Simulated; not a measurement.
Step 3 of the relaxation of B on the Si site + 1 H in alpha quartz, charge 0: positions (Å) and forces (eV/Å). Calculation: PBE, PAW (plane waves to 420 eV). Γ-point k-points, no spin polarisation. The relaxation began from host sites, with small random moves. Other starts of this defect can end lower.

```
244
Lattice="15.0634 0.0000 0.0000 -7.5317 13.0453 0.0000 0.0000 0.0000 16.5285" Properties=species:S:1:pos:R:3:forces:R:3 pbc="T T T"
B     -1.8282     2.2503     2.1819   -0.4849    0.8010   -0.5355
Si     2.3979     0.0072     3.6602    0.1833    0.0388   -0.1696
Si     1.4294     2.2720    -0.0666   -0.0561    0.3974   -0.4815
O     -1.2189     3.1901     2.9427    0.8284    1.0890    0.7338
O      0.5160     1.6195     1.0384   -0.1200   -0.8935    0.9079
O      1.4483     1.1301     4.3470   -0.0409   -0.1237    0.0868
O      0.7824     3.6375     4.7658   -0.0521   -0.1847   -0.1309
O      3.3583     0.6938     2.5319   -0.0561    0.0032    0.0308
O      2.8492     2.5753     0.6554    0.3266    0.1408   -0.2500
Si    -1.1987     2.0666     7.3422    0.1015    0.1020    0.0493
Si     2.3931     0.0043     9.1814   -0.0045   -0.0570   -0.0064
Si     1.3052     2.2707     5.4928    0.0127    0.1642   -0.1321
O     -1.0634     3.2315     8.4727   -0.0410   -0.0346    0.0015
O      0.2407     1.8051     6.6288   -0.1119   -0.0733    0.0468
O      1.4345     1.1118     9.8860    0.0182    0.0208    0.0211
O      0.8346     3.6580    10.3134   -0.0141   -0.0382    0.0315
O      3.3408     0.6982     8.0525   -0.0406    0.0207   -0.0122
O      2.7442     2.5474     6.2004    0.0066    0.0268    0.0512
Si    -1.1938     2.0687    12.8603    0.1111    0.1636   -0.0371
Si     2.4316    -0.0129    14.6516   -0.0213   -0.1740    0.0620
Si     1.3159     2.2746    11.0220   -0.0036   -0.0023   -0.0539
O     -1.0613     3.2391    13.9854   -0.0617   -0.0473   -0.0070
O      0.2464     1.8002    12.1523   -0.0587   -0.0149    0.0135
O      1.5011     1.1159    15.3204    0.1478    0.3691   -0.2141
O      0.8491     3.6517    15.8158    0.1033   -0.0450    0.0273
O      3.3715     0.6739    13.5220    0.1712   -0.1160   -0.1124
O      2.7569     2.5423    11.7230    0.0446    0.0261   -0.0249
Si    -3.7078     6.4214     1.8364    0.0143    0.0067    0.0126
Si    -0.1803     4.3074     3.6357   -0.5849   -0.3643   -0.2136
Si    -1.1929     6.6240     0.0006   -0.0894   -0.0660   -0.0479
O     -3.5782     7.5807     2.9715   -0.0104    0.0030   -0.0080
O     -2.2718     6.1497     1.1266    0.0125    0.0092    0.0096
O     -1.1045     5.4225     4.3734   -0.0440    0.1622    0.0687
O     -1.6744     7.9935     4.7949    0.0006   -0.0166   -0.0106
O      0.7518     5.0110     2.4998    0.0066   -0.0663    0.0374
O      0.2414     6.9016     0.7060    0.0739    0.0176    0.0276
Si    -3.7097     6.4213     7.3480    0.0132   -0.0659   -0.0678
Si    -0.1157     4.3427     9.1838    0.0730    0.0840   -0.0530
Si    -1.2023     6.6067     5.5016    0.0166   -0.1111   -0.1506
O     -3.5750     7.5837     8.4760    0.0146    0.0135    0.0392
O     -2.2764     6.1420     6.6304   -0.0440    0.0070    0.0713
O     -1.0648     5.4608     9.8855   -0.0250   -0.0231   -0.0301
O     -1.6822     8.0084    10.3160    0.0282    0.0130   -0.0295
O      0.8296     5.0341     8.0485   -0.0360   -0.0295    0.0522
O      0.2387     6.8779     6.2042    0.0205   -0.0617    0.0226
Si    -3.7036     6.4157    12.8559   -0.0622    0.0520    0.0328
Si    -0.1060     4.3445    14.6975    0.0791   -0.0031    0.0110
Si    -1.1938     6.6254    11.0157   -0.0204   -0.0413    0.0471
O     -3.5817     7.5858    13.9818    0.0052   -0.0282    0.0124
O     -2.2684     6.1520    12.1443    0.0451   -0.0308   -0.0127
O     -1.0645     5.4511    15.4056    0.0082    0.0212    0.0123
O     -1.6778     8.0047    15.8205   -0.0234   -0.0285   -0.0148
O      0.8391     5.0418    13.5684   -0.0193    0.0586   -0.0537
O      0.2449     6.8874    11.7228   -0.0120    0.0472    0.0030
Si    -6.2123    10.7714     1.8344    0.0473   -0.0386   -0.0163
Si    -2.6215     8.6945     3.6699   -0.0488   -0.0191    0.0202
Si    -3.7030    10.9729    -0.0034    0.0441   -0.0776   -0.0530
O     -6.0858    11.9359     2.9623   -0.0114    0.0006    0.0540
O     -4.7723    10.4997     1.1292   -0.0101    0.0263   -0.0049
O     -3.5789     9.8053     4.3763    0.0621   -0.0206   -0.0072
O     -4.1893    12.3627     4.7990   -0.0401   -0.0487   -0.0319
O     -1.6787     9.3822     2.5362    0.0114    0.0563    0.0029
O     -2.2601    11.2355     0.6982   -0.0133    0.0243    0.0127
Si    -6.2231    10.7765     7.3382   -0.0063   -0.0026   -0.0252
Si    -2.6241     8.6988     9.1819   -0.0785   -0.0356   -0.0108
Si    -3.7068    10.9749     5.5017   -0.0141    0.1150    0.0307
O     -6.0894    11.9371     8.4719   -0.0163    0.0276   -0.0077
O     -4.7837    10.5068     6.6308    0.0032   -0.0166   -0.0152
O     -3.5855     9.8061     9.8818    0.0415    0.0202    0.0120
O     -4.1967    12.3533    10.3128    0.0275    0.0068   -0.0240
O     -1.6880     9.3915     8.0476    0.0525    0.0096   -0.0315
O     -2.2672    11.2501     6.2109   -0.0200   -0.0385    0.0065
Si    -6.2139    10.7607    12.8470   -0.0274   -0.0142    0.0323
Si    -2.6292     8.6935    14.6923    0.0799    0.0424   -0.0680
Si    -3.7045    10.9705    11.0138   -0.0675    0.0334   -0.0006
O     -6.0771    11.9226    13.9758    0.0398   -0.0198   -0.0332
O     -4.7787    10.4924    12.1386    0.0344   -0.0484   -0.0119
O     -3.5807     9.8057    15.3942   -0.0207   -0.0075    0.0451
O     -4.1746    12.3472    15.8044    0.0242    0.0356   -0.0347
O     -1.6823     9.3862    13.5589   -0.0139   -0.0281    0.0394
O     -2.2702    11.2420    11.7261    0.0392   -0.0068   -0.0121
Si     3.8558     2.0735     1.8268   -0.0792   -0.0140    0.0178
Si     7.4075    -0.0047     3.6768   -0.0694    0.0029    0.0615
Si     6.3473     2.2770    -0.0028   -0.0046    0.0322   -0.0845
O      3.9682     3.2394     2.9583   -0.0225   -0.0080    0.0433
O      5.2972     1.7976     1.1357    0.0993   -0.1068    0.1265
O      6.4547     1.1059     4.3849    0.0071   -0.0094    0.0045
O      5.8534     3.6542     4.8036    0.0347    0.0029    0.0345
O      8.3488     0.6927     2.5490    0.0228   -0.0107   -0.0196
O      7.7830     2.5528     0.7026    0.0186    0.0434   -0.0014
Si     3.8160     2.0798     7.3392   -0.0032   -0.0042    0.0027
Si     7.4155    -0.0015     9.1834    0.0081   -0.0544    0.0377
Si     6.3331     2.2723     5.5126    0.0095    0.0743   -0.0244
O      3.9447     3.2450     8.4699   -0.0064    0.0042    0.0034
O      5.2610     1.8084     6.6448   -0.0371   -0.0031   -0.0064
O      6.4668     1.1128     9.8897    0.0014    0.0130   -0.0547
O      5.8515     3.6633    10.3121   -0.0224   -0.0032   -0.0462
O      8.3609     0.6852     8.0499   -0.0242    0.0206    0.0050
O      7.7732     2.5491     6.2183   -0.0111   -0.0384    0.0004
Si     3.8400     2.0704    12.8434   -0.0668    0.0192    0.0255
Si     7.4191    -0.0022    14.6889    0.0206   -0.0125    0.0840
Si     6.3441     2.2828    11.0135    0.0807   -0.0056    0.0458
O      3.9580     3.2312    13.9810   -0.0225   -0.0282    0.0024
O      5.2813     1.8073    12.1470    0.0037    0.0280   -0.0280
O      6.4713     1.1102    15.3982   -0.0091    0.0163   -0.0442
O      5.8576     3.6583    15.8202   -0.0042   -0.0324    0.0115
O      8.3699     0.6921    13.5645   -0.0135   -0.0156   -0.0387
O      7.7837     2.5500    11.7238   -0.0118    0.0199   -0.0078
Si     1.3030     6.3995     1.8355   -0.1515    0.0701   -0.0227
Si     4.9129     4.3505     3.6734   -0.0933   -0.0290   -0.0085
Si     3.8218     6.6177     0.0020   -0.0508    0.0349    0.0901
O      1.4367     7.5684     2.9683    0.0573   -0.0836   -0.0021
O      2.7445     6.1393     1.1335    0.0470   -0.0482   -0.0304
O      3.9490     5.4541     4.3811    0.0206   -0.0026   -0.0114
O      3.3307     8.0023     4.8026    0.0247    0.0014   -0.0240
O      5.8538     5.0490     2.5475    0.0689    0.0241   -0.0130
O      5.2567     6.8942     0.7147    0.0200   -0.0105   -0.0137
Si     1.3122     6.4148     7.3429    0.0113    0.0597   -0.0580
Si     4.9002     4.3515     9.1820   -0.0083    0.0113   -0.0224
Si     3.8239     6.6233     5.5073   -0.0171   -0.0165    0.0307
O      1.4446     7.5860     8.4673   -0.0259    0.0050   -0.0076
O      2.7536     6.1490     6.6397    0.0062   -0.0130   -0.0203
O      3.9459     5.4631     9.8852    0.0249    0.0057    0.0349
O      3.3349     8.0076    10.3124    0.0377    0.0042   -0.0131
O      5.8457     5.0448     8.0532    0.0191   -0.0137   -0.0270
O      5.2634     6.8992     6.2116   -0.0286   -0.0181   -0.0085
Si     1.3163     6.4231    12.8561    0.0396   -0.0933    0.0190
Si     4.9051     4.3440    14.6927    0.0338    0.0535   -0.0151
Si     3.8263     6.6277    11.0184   -0.0576   -0.0111   -0.0119
O      1.4458     7.5894    13.9837   -0.0106    0.0178    0.0114
O      2.7552     6.1530    12.1485    0.0046    0.0080    0.0052
O      3.9514     5.4586    15.3966    0.0071   -0.0471   -0.0121
O      3.3417     8.0060    15.8312   -0.0308   -0.0564   -0.0280
O      5.8514     5.0409    13.5642   -0.0206   -0.0100   -0.0239
O      5.2645     6.8986    11.7247    0.0292   -0.0240   -0.0153
Si    -1.1935    10.7685     1.8337   -0.0104   -0.0933    0.0024
Si     2.3896     8.6913     3.6666   -0.0248    0.0224    0.0163
Si     1.3196    10.9728     0.0023   -0.0212   -0.0049    0.0459
O     -1.0763    11.9304     2.9684    0.0230   -0.0050    0.0065
O      0.2475    10.4948     1.1334    0.0362    0.0497   -0.0103
O      1.4395     9.8076     4.3747   -0.0125   -0.0528   -0.0409
O      0.8222    12.3558     4.8110    0.0012   -0.0396   -0.0430
O      3.3373     9.4019     2.5476    0.0137    0.0732    0.0220
O      2.7578    11.2457     0.7107    0.0319    0.0324    0.0336
Si    -1.1965    10.7717     7.3424   -0.0517   -0.0207   -0.0006
Si     2.3973     8.6989     9.1756   -0.0640    0.0024   -0.0137
Si     1.3111    10.9691     5.5063    0.0047    0.0316    0.0672
O     -1.0691    11.9308     8.4787    0.0033    0.0262   -0.0061
O      0.2411    10.4916     6.6383    0.0162    0.0163   -0.0249
O      1.4373     9.8076     9.8821    0.0542   -0.0046   -0.0076
O      0.8273    12.3538    10.3172    0.0192   -0.0009   -0.0263
O      3.3423     9.3914     8.0434    0.0397    0.0204   -0.0143
O      2.7479    11.2496     6.2140   -0.0138   -0.0185   -0.0182
Si    -1.1954    10.7669    12.8549   -0.0369    0.0348    0.0071
Si     2.3990     8.6965    14.6951    0.0312    0.0196    0.0151
Si     1.3185    10.9702    11.0173   -0.0627    0.0149   -0.0111
O     -1.0703    11.9334    13.9868    0.0331   -0.0184   -0.0425
O      0.2419    10.5001    12.1456    0.0342   -0.0202    0.0071
O      1.4460     9.8058    15.4038   -0.0063    0.0147   -0.0185
O      0.8320    12.3537    15.8248   -0.0077   -0.0195   -0.0327
O      3.3450     9.3923    13.5658   -0.0031    0.0546    0.0354
O      2.7571    11.2402    11.7228    0.0167    0.0001    0.0455
Si     8.8317     2.0736     1.8470   -0.0587    0.0725   -0.0251
Si    12.4328     0.0862     3.6402    0.0862   -0.8351    0.3969
Si    11.3721     2.2791     0.0603    0.3111    0.0486    0.0717
O      8.9658     3.2394     2.9747   -0.0220   -0.0116    0.0152
O     10.2629     1.8037     1.1373   -0.0493   -0.1497    0.2351
O     11.4461     1.1229     4.3961   -0.0517    0.0693   -0.0765
O     10.8564     3.6581     4.8110    0.0325    0.0671   -0.0013
O     13.3034     0.9327     2.5238   -0.6519   -1.2219    0.9958
O     12.7618     2.5535     0.9247   -0.8165    0.3693   -0.4494
Si     8.8381     2.0732     7.3534    0.0092   -0.0108    0.0347
Si    12.4368    -0.0038     9.1824    0.0136    0.0511    0.0557
Si    11.3398     2.2847     5.5294    0.0277    0.1000    0.0428
O      8.9698     3.2346     8.4850   -0.0271    0.0039    0.0287
O     10.2839     1.8038     6.6609   -0.0689   -0.0023    0.0418
O     11.4846     1.1095     9.8889    0.0200    0.0094   -0.0238
O     10.8799     3.6605    10.3140   -0.0170   -0.0448    0.0068
O     13.3825     0.6877     8.0492   -0.0104   -0.0521    0.0128
O     12.7864     2.5473     6.2208    0.0057   -0.0094   -0.0522
Si     8.8525     2.0724    12.8554    0.0017    0.0462    0.0634
Si    12.4364     0.0127    14.7123   -0.0464   -0.1830   -0.0840
Si    11.3626     2.2750    11.0196    0.0212    0.0494   -0.0415
O      8.9887     3.2336    13.9936    0.0125   -0.0872   -0.0292
O     10.2885     1.7989    12.1456    0.0326    0.0089    0.0234
O     11.4981     1.1204    15.4492    0.2917    0.1016    0.0388
O     10.9016     3.6475    15.8465   -0.0179    0.1446   -0.1263
O     13.3850     0.6941    13.5752   -0.0930   -0.0212    0.0784
O     12.8037     2.5499    11.7233   -0.0313   -0.0775    0.0483
Si     6.3384     6.4299     1.8399   -0.0579   -0.0577    0.0126
Si     9.9167     4.3541     3.6766   -0.0281    0.0190    0.0038
Si     8.8469     6.6217     0.0009    0.0418   -0.0461    0.0234
O      6.4585     7.5936     2.9711    0.0450    0.0769    0.0077
O      7.7776     6.1517     1.1364   -0.0333    0.0374   -0.0345
O      8.9658     5.4635     4.3822   -0.0055    0.0627   -0.0034
O      8.3519     8.0122     4.8070   -0.0126    0.0603   -0.0200
O     10.8656     5.0384     2.5431    0.0129   -0.0209    0.0215
O     10.2823     6.8991     0.7115   -0.0009    0.0075   -0.0127
Si     6.3329     6.4224     7.3433   -0.0001    0.0755    0.0192
Si     9.9256     4.3471     9.1867    0.0173    0.0225   -0.0315
Si     8.8434     6.6332     5.5099   -0.0579   -0.0456    0.0380
O      6.4610     7.5899     8.4719   -0.0320   -0.0194   -0.0016
O      7.7716     6.1558     6.6390    0.0198   -0.0277   -0.0058
O      8.9704     5.4594     9.8871    0.0030    0.0102    0.0448
O      8.3605     8.0021    10.3077   -0.0276    0.0500   -0.0112
O     10.8647     5.0372     8.0477    0.0023   -0.0015    0.0308
O     10.2799     6.8969     6.2205    0.0100    0.0338   -0.0253
Si     6.3360     6.4209    12.8550   -0.0336    0.0054    0.0533
Si     9.9441     4.3371    14.7070    0.1176   -0.0212    0.1380
Si     8.8452     6.6246    11.0196    0.0153   -0.0532    0.0080
O      6.4542     7.5857    13.9880    0.0350   -0.0057   -0.0241
O      7.7773     6.1476    12.1545   -0.0064    0.0406   -0.0450
O      8.9868     5.4483    15.4087   -0.0036   -0.0187    0.0489
O      8.3623     7.9969    15.8153   -0.0113    0.0116    0.0014
O     10.8803     5.0382    13.5752    0.0549   -0.0191   -0.0273
O     10.2849     6.8896    11.7270   -0.0092   -0.0306    0.0019
Si     3.8360    10.7850     1.8429   -0.1218   -0.1075   -0.0328
Si     7.4123     8.7110     3.6731    0.0165   -0.1078   -0.0220
Si     6.3403    10.9675     0.0005   -0.0266   -0.0298    0.0362
O      3.9734    11.9651     2.9629    0.2740    0.2912   -0.1421
O      5.2710    10.5004     1.1386    0.0286   -0.0398    0.0273
O      6.4579     9.8289     4.3654   -0.0119    0.1403    0.0192
O      5.8490    12.3995     4.7724    0.0090    0.2515   -0.4257
O      8.3697     9.3880     2.5444    0.0013    0.0399   -0.0150
O      7.7779    11.2349     0.7051   -0.0260    0.0016   -0.0264
Si     3.8279    10.7742     7.3349   -0.0149   -0.0017    0.0620
Si     7.4123     8.7001     9.1800    0.0513   -0.0195   -0.0025
Si     6.3314    11.0138     5.4807    0.0203   -0.1953    0.1420
O      3.9544    11.9313     8.4766   -0.0258   -0.0415   -0.0477
O      5.2664    10.5227     6.6196   -0.0004    0.1104   -0.1104
O      6.4571     9.8062     9.8914   -0.0039    0.0081   -0.0127
O      5.8476    12.3568    10.3205    0.0046   -0.0181   -0.0423
O      8.3565     9.3948     8.0482   -0.0146    0.0392   -0.0107
O      7.7704    11.2570     6.2051   -0.0511    0.0450   -0.0420
Si     3.8267    10.7797    12.8642   -0.0050   -0.0576   -0.0480
Si     7.4167     8.6937    14.6881   -0.0306   -0.0185   -0.0175
Si     6.3333    10.9720    11.0215    0.0034    0.0023    0.0245
O      3.9480    11.9512    13.9889    0.0108    0.1091    0.0390
O      5.2647    10.5007    12.1559   -0.0163    0.0353    0.0188
O      6.4671     9.8075    15.3943   -0.0104   -0.0001    0.0264
O      5.8249    12.3397    15.8388    0.1234    0.0632   -0.0472
O      8.3620     9.3799    13.5554    0.0093    0.0142   -0.0310
O      7.7747    11.2395    11.7222   -0.0072   -0.0036   -0.0126
H     -0.2858     1.8080     1.5121    0.5098   -0.0475   -0.2761
```

The cell's energy here lies 1.04 eV above the relaxed end, reached after 17 steps.
